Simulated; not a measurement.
**Hypothetical P6_3/mmc SnSe2: pressure series**

Consider SnSe2 in the 2H-MoS2 type structure (space group P6_3/mmc, No. 194; a = 3.770 Å, c = 11.292 Å; a hypothetical phase, not in the database extracts checked; the layers, stacked along z, have closed up on relaxation, with Se–Se contacts of 3.09 Å between them, so this is a metal bonded in three dimensions and not a van der Waals layered solid).

Cell and atoms are relaxed at each pressure.

The values are results of plane-wave PAW DFT at the PBEsol-D3(BJ) level (unnamed code 420 eV), no spin-orbit coupling, not measurements.

```csv
P (GPa),V (Å³/atom)
0.30,23.054
0.70,22.917
1.50,22.656
3.00,22.208
5.00,21.678
7.50,21.099
```

Q: Fit a third-order Birch–Murnaghan equation of state.

A: Least squares on P(V) = (3B₀/2)[(V₀/V)^(7/3) − (V₀/V)^(5/3)]·[1 + (3/4)(B₀′ − 4)((V₀/V)^(2/3) − 1)] gives V₀ = 23.16 Å³/atom, B₀ = 65 GPa and B₀′ = 4.6.

Load acts through the strain it causes; cell and atoms are relaxed under it. No phonon test of stability was made. Competing high-pressure phases were not computed. The final runs are not spin-polarised.
